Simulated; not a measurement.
Cell and atoms of alpha quartz, Al on a Si site: The frame is taken from a snapshot of dynamics held at 100 K (mean kinetic temperature of the stretch 100 K), run with the CHGNet potential and a short-range wall. The name is that of the starting crystal, which the dynamics can distort; the cell is held at a set size, which can lie a per cent or two off the relaxed lattice, and any defect was built in by hand and is neutral. The stretch lasted under a few ps.

```yaml
crystal:
  lattice:
    - [10.01637, 0.00000, 0.00000]
    - [0.00000, 8.67443, 0.00000]
    - [0.00000, 0.00000, 10.99062]
  atoms:
    - { symbol: Si, position: [0.37466, 0.24479, 0.16990] }
    - { symbol: Si, position: [0.12780, 0.26448, 0.00039] }
    - { symbol: Si, position: [0.23208, 0.00347, 0.33229] }
    - { symbol: O, position: [0.01958, 0.21084, 0.10068] }
    - { symbol: O, position: [0.07690, 0.41577, 0.43979] }
    - { symbol: O, position: [0.32815, 0.08522, 0.23407] }
    - { symbol: O, position: [0.26610, 0.30898, 0.07058] }
    - { symbol: O, position: [0.13308, 0.12186, 0.40718] }
    - { symbol: O, position: [0.39254, 0.37354, 0.27677] }
    - { symbol: Si, position: [0.13346, 0.74201, 0.16306] }
    - { symbol: Si, position: [0.38761, 0.76281, 0.99815] }
    - { symbol: Si, position: [0.48909, 0.50209, 0.33582] }
    - { symbol: O, position: [0.28394, 0.72295, 0.10867] }
    - { symbol: O, position: [0.31916, 0.90791, 0.43095] }
    - { symbol: O, position: [0.08930, 0.58003, 0.22588] }
    - { symbol: O, position: [0.03039, 0.78782, 0.05737] }
    - { symbol: O, position: [0.38674, 0.61273, 0.40306] }
    - { symbol: O, position: [0.13065, 0.88178, 0.26398] }
    - { symbol: Si, position: [0.38867, 0.24284, 0.66911] }
    - { symbol: Si, position: [0.13054, 0.25853, 0.50935] }
    - { symbol: Si, position: [0.24637, 0.00011, 0.83122] }
    - { symbol: O, position: [0.02394, 0.20363, 0.61464] }
    - { symbol: O, position: [0.07960, 0.41373, 0.92272] }
    - { symbol: O, position: [0.34321, 0.08169, 0.73243] }
    - { symbol: O, position: [0.27817, 0.29589, 0.56568] }
    - { symbol: O, position: [0.15196, 0.12947, 0.89911] }
    - { symbol: O, position: [0.38326, 0.36654, 0.77862] }
    - { symbol: Si, position: [0.13455, 0.74130, 0.66269] }
    - { symbol: Si, position: [0.38165, 0.75944, 0.49650] }
    - { symbol: Si, position: [0.48629, 0.49700, 0.83314] }
    - { symbol: O, position: [0.27445, 0.70389, 0.60184] }
    - { symbol: O, position: [0.33637, 0.92170, 0.93655] }
    - { symbol: O, position: [0.07511, 0.58731, 0.72320] }
    - { symbol: O, position: [0.03665, 0.80775, 0.55582] }
    - { symbol: O, position: [0.38849, 0.62533, 0.89679] }
    - { symbol: O, position: [0.15299, 0.86787, 0.77161] }
    - { symbol: Si, position: [0.87665, 0.24331, 0.16588] }
    - { symbol: Si, position: [0.62073, 0.25624, 0.99865] }
    - { symbol: Si, position: [0.74316, 0.99943, 0.33528] }
    - { symbol: O, position: [0.50841, 0.19486, 0.09466] }
    - { symbol: O, position: [0.59055, 0.41750, 0.43089] }
    - { symbol: O, position: [0.83559, 0.08690, 0.23461] }
    - { symbol: O, position: [0.76548, 0.28757, 0.06337] }
    - { symbol: O, position: [0.63639, 0.12189, 0.39062] }
    - { symbol: O, position: [0.88958, 0.38262, 0.26349] }
    - { symbol: Si, position: [0.63576, 0.74390, 0.16339] }
    - { symbol: Si, position: [0.88348, 0.76011, 0.00136] }
    - { symbol: Si, position: [0.98842, 0.50456, 0.33268] }
    - { symbol: O, position: [0.78165, 0.70462, 0.10876] }
    - { symbol: O, position: [0.83500, 0.92604, 0.43684] }
    - { symbol: O, position: [0.57176, 0.59572, 0.23187] }
    - { symbol: O, position: [0.53607, 0.80281, 0.05800] }
    - { symbol: O, position: [0.90275, 0.63774, 0.39301] }
    - { symbol: O, position: [0.65483, 0.87368, 0.26597] }
    - { symbol: Si, position: [0.87697, 0.22925, 0.66985] }
    - { symbol: Si, position: [0.63272, 0.25559, 0.49432] }
    - { symbol: Si, position: [0.73702, 0.99333, 0.84375] }
    - { symbol: O, position: [0.52741, 0.21540, 0.60151] }
    - { symbol: O, position: [0.57534, 0.41849, 0.93920] }
    - { symbol: O, position: [0.83172, 0.07725, 0.74144] }
    - { symbol: O, position: [0.77585, 0.27185, 0.55928] }
    - { symbol: O, position: [0.63972, 0.12548, 0.89887] }
    - { symbol: O, position: [0.88022, 0.37619, 0.76461] }
    - { symbol: Al, position: [0.63678, 0.72733, 0.66898] }
    - { symbol: Si, position: [0.88677, 0.76785, 0.50082] }
    - { symbol: Si, position: [0.97908, 0.50253, 0.82567] }
    - { symbol: O, position: [0.79238, 0.70155, 0.60088] }
    - { symbol: O, position: [0.84220, 0.92854, 0.94580] }
    - { symbol: O, position: [0.57632, 0.55670, 0.72451] }
    - { symbol: O, position: [0.52258, 0.79754, 0.55725] }
    - { symbol: O, position: [0.88276, 0.62836, 0.89326] }
    - { symbol: O, position: [0.64831, 0.86361, 0.78354] }
```

Method: PBE, scalar-relativistic without spin-orbit coupling (plane waves to 420 eV, PAW). Sampling: a 2×2×2 Γ-centred mesh; Fermi-Dirac width 0.02 eV; collinear spin, started from a total moment of 1 μB (at the end a net moment of 0.9 μB).

What static pressure (without the ions' kinetic part) does the frame have on this sampling and cutoff?

1.60 GPa

Give the forces on the atoms.


```
atom     Fx     Fy     Fz
----  -----  -----  -----
Si1   -0.06   0.05  -0.37
Si2    0.37   0.06  -0.85
Si3   -1.31  -0.49   0.48
O4    -0.12  -0.01   0.03
O5    -0.26   0.09  -0.38
O6    -0.19   0.03   0.06
O7     0.08  -0.19   0.27
O8     0.77  -0.15  -0.33
O9     0.02  -0.78  -0.97
Si10   0.55   0.09   0.86
Si11   0.23   0.46   0.41
Si12   0.83  -0.45  -0.47
O13    0.07  -0.26  -0.08
O14    0.24   0.59  -0.35
O15   -0.57  -0.52   0.95
O16   -0.09  -0.09  -0.48
O17   -0.34   1.22   0.74
O18    0.41   0.01  -0.14
Si19  -1.56  -0.28  -0.22
Si20  -0.43   0.54  -0.43
Si21  -0.47   0.61   0.69
O22    1.10   0.12  -0.52
O23   -0.63   0.79  -0.20
O24   -0.11  -0.41  -0.29
O25   -0.31  -0.35   0.07
O26    0.19  -0.44  -0.06
O27    0.46   0.44   0.11
Si28  -0.71   0.58   0.38
Si29  -0.65  -0.67   0.58
Si30  -1.06  -0.40   0.20
O31    1.27  -0.14  -0.51
O32    0.35  -0.07  -0.02
O33   -0.79  -0.93   0.74
O34   -0.57  -0.12   0.06
O35    0.41   0.32   0.31
O36   -0.19   0.16  -0.33
Si37  -0.06   0.01  -0.33
Si38   0.45   0.43   1.00
Si39  -0.45   1.02  -1.09
O40    0.18   0.58   0.31
O41    0.08   0.33  -0.19
O42   -0.05  -0.36   0.29
O43   -0.19   0.08   0.22
O44   -0.11   0.26   0.44
O45    0.18   0.39   0.29
Si46  -0.17  -0.38   0.53
Si47  -0.23   0.00  -0.47
Si48   1.61  -1.06  -0.64
O49    0.34  -0.17  -0.48
O50    0.60  -0.42   0.98
O51    0.06  -0.61   0.04
O52   -0.95  -0.37  -0.76
O53   -0.58   0.84   0.39
O54   -0.45  -0.09   0.06
Si55  -0.19   0.87   0.26
Si56  -0.13   0.23  -0.05
Si57   0.75   0.76  -0.22
O58    0.28  -0.21   0.01
O59    0.17   0.06   0.28
O60   -0.13  -0.39   0.04
O61    0.42   0.10  -0.05
O62   -0.07  -0.55  -0.54
O63    0.03  -0.14  -0.26
Al64  -0.11   0.59  -0.71
Si65   1.64   0.27  -1.03
Si66   0.79  -0.19   0.10
O67   -0.96  -0.35   1.06
O68   -0.48  -0.40   0.07
O69    0.18  -0.08  -0.08
O70    0.61  -0.17   0.23
O71    0.36   0.27   0.41
O72   -0.36  -0.54  -0.08
```
(forces in eV/Å)
